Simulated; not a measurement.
Base system: GaN in the zinc blende structure (space group F-43m, No. 216).

```xyz
2
Lattice="0.0000 2.2744 2.2744 2.2744 0.0000 2.2744 2.2744 2.2744 0.0000" Properties=species:S:1:pos:R:3 pbc="T T T"
N      3.4116     3.4116     3.4116
Ga     0.0000     0.0000     0.0000
```

Cartesian axes are those of the cell as printed.

Computed with an electronic-structure code, PBE, PAW, cutoff 420 eV, no SOC, earlier PAW set.

Base values:

```
Item                                         Value
-----------------------------  -------------------
Shortest interatomic distance              1.970 Å
Valence-band top at Γ          0.00, 0.00, 0.00 eV
Band gap                                   1.54 eV
```

The change: a pure shear with ε_xz = ε_zx = -0.0302, atoms relaxed at fixed cell.

### Question
What happens to the largest internal atomic displacement, shortest interatomic distance, energy relative to the base, valence-band top at Γ and band gap?

### Answer
The largest internal atomic displacement amounts to 0.019 Å; the shortest interatomic distance shrinks by 0.017 Å to 1.953 Å; the energy grows by 19 meV/atom; the valence-band top at Γ (three highest levels, from the VBM) changes from 0.00, 0.00, 0.00 eV to 0.00, -0.22, -0.37 eV; the band gap drops by 0.26 eV (1.54 eV → 1.28 eV).

The cells carry an imposed strain or load. Stability against distortions was not tested. This is not the structure that GaN has at room temperature and ambient pressure.
